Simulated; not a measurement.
Sensitivity of a calculation on a (001) slab of LaB6 (cut from a parent of space group no. 221; 21 atoms in the cell) to its settings

```xyz
21
Lattice="4.1252 0.0000 0.0000 0.0000 4.1252 0.0000 0.0000 0.0000 21.6278" Properties=species:S:1:pos:R:3 pbc="T T T"
La     0.0000     0.0000     8.3226
La     0.0000     0.0000    12.4752
La     0.0000     0.0000    16.6278
B      3.3007     2.0626     6.2463
B      0.8245     2.0626     6.2463
B      2.0626     3.3007     6.2463
B      2.0626     0.8245     6.2463
B      2.0626     2.0626     7.4925
B      2.0626     2.0626     5.0000
B      3.3007     2.0626    10.3989
B      0.8245     2.0626    10.3989
B      2.0626     3.3007    10.3989
B      2.0626     0.8245    10.3989
B      2.0626     2.0626    11.6452
B      2.0626     2.0626     9.1526
B      3.3007     2.0626    14.5515
B      0.8245     2.0626    14.5515
B      2.0626     3.3007    14.5515
B      2.0626     0.8245    14.5515
B      2.0626     2.0626    15.7978
B      2.0626     2.0626    13.3052
```

Base run A: PBE, PAW files, self-consistent single point.

Its settings: basis.ecutwfc = 30.9 Ry; kpoints.mp_grid.grid = 8 8 1; hamiltonian.xc = pbe; hamiltonian.pseudopotentials = {kind: paw} (the program's default PAW files); scf.occupations.method = gaussian; scf.occupations.width = 0.0037 Ry.

The starting cell comes from a database of computed structures (which also holds hypothetical and non-ambient phases and stackings), without a prior relaxation at this level. The slab is cut from that crystal, and its faces are unrelaxed. They are unlike (B ends one, La the other), so the slab carries a dipole across the vacuum. Only run C corrects for it; in the other runs, the periodic images interact through it, more strongly in a thinner vacuum. Its lattice was rescaled in the plane by a random factor within 2.5 % of one. Spin polarisation is off, though cut faces can carry moments; the slab shows no gap. In the base run, forces exceed 1 eV/Å.

ΔF is the free energy per atom less that of run A. 

```tsv
run	change	ΔF (meV/atom)	largest force (eV/Å)
A	base	0.00	3.200
B	kpoints.mp_grid.grid: 8 8 1 → 9 9 1	-1.24	3.237
C	efield.axis: default → 3; efield.dipole_correction: default → true	2.6	3.349
D	vacuum of 6 angstrom (first run: 10 Å)	-7.1	2.954
E	scf.occupations.width: 0.0037 Ry → 0.0018 Ry	0.15	3.200
F	scf.occupations.width: 0.0037 Ry → 0.0022 Ry	0.12	3.201
G	scf.mixing.algorithm: default (the program chose MSR1) → broyden; scf.mixing.beta: default → 0.5	0.00	3.200
H	scf.mixing.preconditioner: default (the program chose LDOS) → none	0.00	3.200
```

Run C against A: The free energy rises by 2.6 meV/atom and the largest force goes from 3.200 to 3.349 eV/Å.

Run B against A: The free energy falls by 1.2 meV/atom and the largest force goes from 3.200 to 3.237 eV/Å.

Run D against A: The free energy drops by 7.1 meV/atom and the largest force goes from 3.200 to 2.954 eV/Å.

Keys are those of the program.
